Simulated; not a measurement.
# Bare Al wire along [110], 7 atoms a period

Computed with PBE (plane waves to 420 eV, PAW). Mesh 1×1×22. No spin polarisation. Periodic along z alone, with about 11 Å of vacuum beside it. An idealised model, cut from the bulk lattice. It keeps the symmetry and period of its start, so it need not be a minimum against all distortions. Buckling under compression is shut out by symmetry and the short period.

| Quantity | Result |
|---|---|
| period along the axis (7 atoms) | 2.601 Å |
| largest distance between nuclei across the axis | 5.55 Å |
| energy over the bulk Al | +523 meV/atom |
| PBE gap | none (under 0.01 eV) |
| crossings of the Fermi level between Γ and the zone edge (49 points) | 6, each for both spins (ideal conductance 6 × 2e²/h) |
| axial stiffness dF/dε | 116 nN |

```yaml
crystal:
  lattice:
    - [17.00000, 0.00000, 0.00000]
    - [0.00000, 15.50000, 0.00000]
    - [0.00000, 0.00000, 2.60107]
  atoms:
    - { symbol: Al, position: [0.33683, 0.50000, 0.00000] }
    - { symbol: Al, position: [0.41987, 0.36056, 0.50000] }
    - { symbol: Al, position: [0.41987, 0.63944, 0.50000] }
    - { symbol: Al, position: [0.50000, 0.50000, 0.00000] }
    - { symbol: Al, position: [0.58013, 0.36056, 0.50000] }
    - { symbol: Al, position: [0.58013, 0.63944, 0.50000] }
    - { symbol: Al, position: [0.66317, 0.50000, 0.00000] }
```
